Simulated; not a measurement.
# BeS under a change: biaxial strain +1.50 %, plane normal [001], relaxed out of plane

Take BeS in the zinc blende structure (space group F-43m, No. 216; a = 4.869 Å) as the base. Axes: x, y, z lie along the cube axes.

Modification: tensile biaxial strain of 1.50 % in the plane normal to [001], as in epitaxy on a mismatched substrate; the out-of-plane cell vector and the atoms relax.

All numbers come from r2SCAN, without spin-orbit coupling. Γ-centred 12×12×12 mesh, Fermi–Dirac width 0.05 eV.

The volume per atom grows by 0.26 Å³, from 14.43 Å³ to 14.69 Å³ and the space group changes from F-43m (No. 216) to I-4m2 (No. 119). The shortest interatomic distance goes up by 0.013 Å, from 2.108 Å to 2.121 Å and the energy increases by 3.5 meV/atom. The pressure (mean of the normal stresses, compression positive) goes from zero to -1.70 GPa and the band gap falls by 0.19 eV, from 3.59 eV to 3.40 eV. The gap character amounts to indirect, Γ → M and the smallest direct gap decreases by 0.089 eV to 6.14 eV. The electron mass changes from 0.79 mₑ along k, 0.29 mₑ across (at X) to 0.76 mₑ along k, 0.30 mₑ across (at M) and the hole mass is 0.34 mₑ out of plane, 0.56 mₑ in plane (at Γ). The valence-band top at Γ (three highest levels, from the VBM) changes from 0.00, 0.00, 0.00 eV to 0.00, -0.14, -0.14 eV and the out-of-plane strain is -1.18 %. The ratio −ε⊥/ε∥ is 0.79 and the mean in-plane stress (compression positive) amounts to -2.5 GPa.

Final structure (turned so that z lies along the plane normal):

```
BeS
1.0
    3.49428     0.00000     0.00000
    0.00000     3.49428     0.00000
    1.74714    -1.74714     2.40555
Be S
1 1
Cartesian
  0.00000   0.00000   0.00000
  3.49428   1.74714   1.20277
```

Effective masses come from finite differences of ±0.01 Å⁻¹. Along k means along the line from Γ to the band edge. No phonon test of stability was made. Labels are those of the standard path for the cell's own space group: M of the strained cell is the cubic X point along the plane normal.
